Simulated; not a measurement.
Starting geometry of a relaxation of a model of amorphous Ti$_{20}$O$_{41}$Li$_{2}$, as a machine-learned potential (CHGNet) left it. It is a model cell: composition and starting density were chosen by hand, and all elements were melted together.

```xyz
63
Lattice="9.1260 0.0000 0.0000 0.0000 9.1260 0.0000 0.0000 0.0000 9.1260" Properties=species:S:1:pos:R:3 pbc="T T T"
Ti     8.2577     2.8724     7.9375
Ti     2.0176     3.2381     6.4438
Ti     6.9294     5.6589     0.1781
Ti     6.9341     2.2194     2.1079
Ti     0.7230     0.0602     6.8295
Ti     4.1254     9.0817     0.5992
Ti     1.4323     1.8592     0.8892
Ti     3.0033     6.5107     7.5544
Ti     1.5663     4.9033     3.1833
Ti     6.7146     7.7969     2.5695
Ti     6.3624     7.1405     5.4861
Ti     1.8700     1.2918     4.2272
Ti     3.4391     7.5420     3.2721
Ti     1.2379     4.8964     0.2268
Ti     7.7695     3.9211     5.1258
Ti     0.8480     7.8576     0.9031
Ti     5.3250     4.4445     6.7535
Ti     6.7235     8.9849     7.8656
Ti     0.6942     6.5545     5.5800
Ti     5.2178     4.8033     3.0571
O      3.1860     1.5480     0.8315
O      7.0726     5.5563     6.1178
O      3.7165     8.1317     8.2711
O      3.3056     0.0432     4.1494
O      5.6566     4.6852     8.5839
O      2.0135     7.8353     6.4176
O      5.4409     3.2889     2.0751
O      1.0595     6.7688     8.6173
O      8.1860     0.9684     7.4960
O      2.0386     3.1851     4.4358
O      8.2465     8.0235     1.5469
O      5.1893     6.8979     4.0427
O      8.4265     4.7205     8.7294
O      1.0198     1.0715     2.5551
O      1.0331     0.2806     8.8892
O      3.4373     5.3331     2.9165
O      2.9787     5.2496     8.9219
O      4.9132     7.9527     1.8667
O      7.6122     7.5992     4.1826
O      5.8107     8.7568     6.3002
O      0.0014     5.1258     4.3960
O      1.7062     5.2943     6.5170
O      1.2180     3.0804     8.3607
O      0.3921     0.5797     5.0196
O      5.6792     4.1498     4.6765
O      3.7927     3.4874     6.7518
O      7.7990     2.8763     3.6037
O      1.8308     6.8112     4.0690
O      6.7804     7.2814     8.5318
O      4.5297     6.1939     6.5394
O      6.7630     3.1064     6.8151
O      1.4698     3.6362     1.7415
O      6.6546     0.5651     2.7925
O      8.6462     7.7004     6.5041
O      8.1349     2.3003     0.6905
O      2.5308     8.0750     1.6994
O      9.1177     3.2205     6.2202
O      0.8109     5.9290     1.8105
O      5.7210     0.7478     9.0921
O      2.2375     1.3652     6.3848
O      6.5824     5.7855     2.0401
Li     8.5095     0.3350     3.4978
Li     3.7456     9.0680     6.2712
```

These are PBE, scalar-relativistic without spin-orbit coupling (plane waves to 420 eV, PAW) values and carry that method's errors. Sampling: the zone centre alone; Fermi-Dirac width 0.02 eV; no spin polarisation. The cell may change its shape at fixed volume.

Neighbours within Ti-Ti 3.12 Å, Ti-O 2.52 Å, Ti-Li 2.99 Å, O-O 1.58 Å, O-Li 2.33 Å, Li-Li 2.86 Å count as bonded. Two cations that share two anions don't count as bonded, nor two that share one unless they lie closer than Ti-Ti 3.04 Å, Ti-Li 2.91 Å, Li-Li 2.78 Å.

Q: What does the relaxation do?

A: The energy falls by 14 meV/atom in 29 steps, and the largest force component goes from 0.51 to 0.027 eV/Å. The calculation finished and met its thresholds. Stress components of up to 3.2 GPa stay. Mean coordination at one set of cut-offs (metal atoms count anions alone where O, N, F or Cl are present): Ti 5.40 to 5.35, O 2.85 to 2.83, Li 4.50 to 4.50.

Q: Which 6 atoms move most, and how (Å, apart from the cell's own change and a common shift)?

A: 
```json
[
 {"atom": "Li62", "dx": "-0.84", "dy": "-0.14", "dz": "1.18"},
 {"atom": "O36", "dx": "0.07", "dy": "-0.36", "dz": "-0.12"},
 {"atom": "Ti4", "dx": "0.30", "dy": "-0.05", "dz": "0.22"},
 {"atom": "O27", "dx": "0.29", "dy": "-0.13", "dz": "0.09"},
 {"atom": "O38", "dx": "0.05", "dy": "0.32", "dz": "-0.01"},
 {"atom": "Ti11", "dx": "-0.25", "dy": "-0.18", "dz": "-0.04"}
]
```
